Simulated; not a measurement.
CaTiO3 (Pnma, No. 62), treated with r²SCAN (PAW).

Numerical settings: plane-wave cutoff 560 eV, 6×6×6 k mesh, Fermi–Dirac smearing 0.01 eV, no spin polarisation, scalar-relativistic PAW data made under PBE.

Shape and atoms are relaxed at each volume.

Pressure at four volumes; x = ln(V/11.141 Å³). One pressure is withheld.

```json
[
 {"V (Å³/atom)": "10.695", "x": "-0.0409", "P (GPa)": "8.48"},
 {"V (Å³/atom)": "11.141", "x": "0.0000", "P (GPa)": "-0.01"},
 {"V (Å³/atom)": "11.364", "x": "0.0198", "P (GPa)": "-3.63"},
 {"V (Å³/atom)": "11.586", "x": "0.0392", "P (GPa)": "?"}
]
```

Question: Pass a parabola P(x) through the three rows shown, estimate the bulk modulus and its pressure derivative near zero pressure, and predict the withheld pressure.

Answer: Slopes between the rows: (-0.01 − (8.48))/(0.0000 − (-0.0409)) = -207.58 and (-3.63 − (-0.01))/(0.0198 − (0.0000)) = -182.83 GPa. Their difference over the span 0.0607 is c = 24.75/0.0607 = 407.7 GPa, so P(x) = 8.48 + (-207.58)(x − (-0.0409)) + 407.7 (x − (-0.0409))(x − (0.0000)). At the middle row B = −dP/dx = −[-207.58 + 407.7 × 0.0409] = 190.9 GPa, and B′ = dB/dP = 2c/B = 4.3. At x = 0.0392 the parabola gives -6.87 GPa; the run gives -6.89 GPa. The Birch–Murnaghan fit to the energies at all volumes has B0 = 191 GPa and B′ = 4.2.

Note: the relaxation could not lower the start's symmetry, so the cell can be a saddle point above a distorted one.

The program is a first-principles code.
